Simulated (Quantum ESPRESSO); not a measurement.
**Short convergence ladders for Ge (β-tin structure, lowered to Imma by one displaced atom; 2 atoms in the cell)**

```xyz
2
Lattice="2.5668 2.5668 1.3932 -2.5668 2.5668 1.3932 -2.5668 -2.5668 1.3932" Properties=species:S:1:pos:R:3 pbc="T T T"
Ge    -2.5668     0.0000     0.7466
Ge     0.0000     0.0000     1.3932
```

Base method: PBE, PSlibrary PAW (PBE) pseudopotentials (plane waves; Quantum ESPRESSO 7.5).

Base settings: ecutwfc = 30 Ry; ecutrho = 180 Ry; occupations = smearing; smearing = fermi-dirac; degauss = 0.0073499 Ry; potentials = {Ge: Ge.pbe-n-kjpaw_psl.1.0.0.UPF}; K_POINTS = automatic 11 11 11 0 0 0; conv_thr = 1e-09 Ry; mixing_beta = 0.5.

The count of work is k-points × plane waves × bands × iterations; it is no time. Core times come from one kind of shared machine, to one figure; runs under 30 s give none.

**The k-point mesh at a smearing width of 0.02 eV**

In this ladder: degauss = 0.00147 Ry.

Only quantities that move along the ladder and can be compared are tabulated.

```csv
K_POINTS,free energy less the last step's (meV/atom),pressure (GPa),largest difference of a force vector from the last step's (eV/Å),count of work / last,core time / last (rough)
automatic 5 5 5 0 0 0,4.38,4.61,0.009,0.0051,–
automatic 6 6 6 0 0 0,6.99,3.85,0.007,0.010,–
automatic 7 7 7 0 0 0,-20.11,3.56,0.023,0.014,–
automatic 8 8 8 0 0 0,9.71,3.90,0.004,0.018,–
automatic 10 10 10 0 0 0,1.06,3.91,0.002,0.038,–
automatic 12 12 12 0 0 0,-1.20,3.86,0.006,0.062,–
automatic 15 15 15 0 0 0,0.95,3.95,0.006,0.11,0.2
automatic 21 21 21 0 0 0,0.09,3.86,0.003,0.30,0.4
automatic 32 32 32 0 0 0,0.00,3.90,0.000,1.0,1
```

Coarsest K_POINTS that holds the free energy within 5 meV/atom of the last step, with all finer ones: automatic 10 10 10 0 0 0, at 0.038 of the last step's count of work; the step before is off by 9.7 meV/atom.

Coarsest K_POINTS that holds the forces within 0.02 eV/Å of the last step, with all finer ones: automatic 8 8 8 0 0 0, at 0.018 of the last step's count of work; the step before is off by 0.023 eV/Å.

Coarsest K_POINTS that holds the pressure within 0.2 GPa of the last step, with all finer ones: automatic 8 8 8 0 0 0, at 0.018 of the last step's count of work; the step before is off by 0.34 GPa.

**The width of Fermi-Dirac smearing**

In this ladder: K_POINTS = automatic 18 18 18 0 0 0.

Narrow widths need finer meshes than wide ones, so the last steps can hold mesh noise.

Only quantities that move along the ladder and can be compared are tabulated; pressure and forces are left out, as mesh noise rules them at narrow widths.

| degauss | free energy less the last step's (meV/atom) | energy extrapolated to zero width less the last step's (meV/atom) |
|---|---|---|
| 0.073499 Ry | -682.78 | 11.18 |
| 0.036749 Ry | -164.60 | 3.59 |
| 0.02205 Ry | -57.18 | 0.57 |
| 0.0147 Ry | -24.45 | -0.12 |
| 0.0073499 Ry | -4.95 | -0.03 |
| 0.0036749 Ry | 0.00 | 0.00 |

Widest degauss that holds the energy extrapolated to zero width within 1 meV/atom of the last step, with all finer ones: 0.02205 Ry; the step before is off by 3.6 meV/atom.

Widest degauss that holds the free energy within 2 meV/atom: not settled: the last two steps still differ by 4.9 meV/atom, over half the tolerance, so the ladder does not show it.

The extrapolation to zero width removes most of the smearing's effect on the energy.

**The width of cold smearing**

In this ladder: smearing = marzari-vanderbilt; K_POINTS = automatic 18 18 18 0 0 0.

Narrow widths need finer meshes than wide ones, so the last steps can hold mesh noise.

Only quantities that move along the ladder and can be compared are tabulated; pressure and forces are left out, as mesh noise rules them at narrow widths.

| degauss | free energy less the last step's (meV/atom) |
|---|---|
| 0.073499 Ry | 7.64 |
| 0.036749 Ry | 0.20 |
| 0.02205 Ry | -0.29 |
| 0.0147 Ry | -0.09 |
| 0.0073499 Ry | -0.01 |
| 0.0036749 Ry | 0.00 |

Widest degauss that holds the free energy within 1 meV/atom of the last step, with all finer ones: 0.036749 Ry; the step before is off by 7.6 meV/atom.

On the base run: the starting cell comes from a database of computed structures (which also holds hypothetical and non-ambient phases and stackings), without a prior relaxation at this level. Its lattice was rescaled by up to half a per cent. One atom was moved a little off its site on purpose. In the base run, with a pressure of about 4 GPa the cell is away from its equilibrium volume at this level.

Left out of this page: 4 runs of the series outside the window shown, repeating another row's setting, or not comparable.
